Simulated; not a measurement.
# SnSe2, response to strain

Consider SnSe2 in the CdI2 type structure (space group P-3m1, No. 164; layered, stacked along the Cartesian z axis).

```
SnSe2
1.0
    3.84028     0.00000     0.00000
   -1.92014     3.32578     0.00000
    0.00000     0.00000     6.00569
Sn Se
1 2
Direct
  0.00000   0.00000   0.00000
  0.33333   0.66667   0.26533
  0.66667   0.33333   0.73467
```

Cartesian axes are those of the cell as printed.

Strains are applied to the cell and any free atomic positions relax; under biaxial strain the out-of-plane vector relaxes too.

Levels (PAW): PBE-D3(BJ) (420 eV, no spin-orbit coupling); r2SCAN+rVV10 (500 eV, no SOC).

The base cell above is that of PBE-D3(BJ); each level relaxes its own structures.

Notes on the quantities. pressure: mean of the normal stresses, compression positive.

```csv
case,"pressure, PBE-D3(BJ)","pressure, r2SCAN+rVV10"
"biaxial strain −3.68 %, plane normal [001], relaxed out of plane",32.9 kbar,38.0 kbar
"biaxial strain +0.97 %, plane normal [001], relaxed out of plane",-6.8 kbar,-8.1 kbar
isotropic strain −5.42 %,10.2 GPa,10.2 GPa
isotropic strain −1.14 %,15.2 kbar,15.0 kbar
uniaxial strain ε_yy = +1.69 %,-8.0 kbar,-8.3 kbar
uniaxial strain ε_yy = +3.63 %,-16.1 kbar,-16.6 kbar
"strain tensor (xx, yy, zz, yz, xz, xy) = (−1.26, +0.32, −0.53, −0.62, +2.38, −0.91) %",7.3 kbar,7.1 kbar
"strain tensor (xx, yy, zz, yz, xz, xy) = (−0.37, +1.17, −1.53, +0.42, +0.91, −0.78) %",0.1 kbar,-0.7 kbar
tensor shear ε_xz = +0.87 %,0.2 kbar,0.1 kbar
```

The two levels differ by at most about 0.5 GPa. They put the cases in the same order.

The mesh was chosen for an insulator and is coarse for the gapless case. Whether these cells are dynamically stable was not tested. The final runs are not spin-polarised.
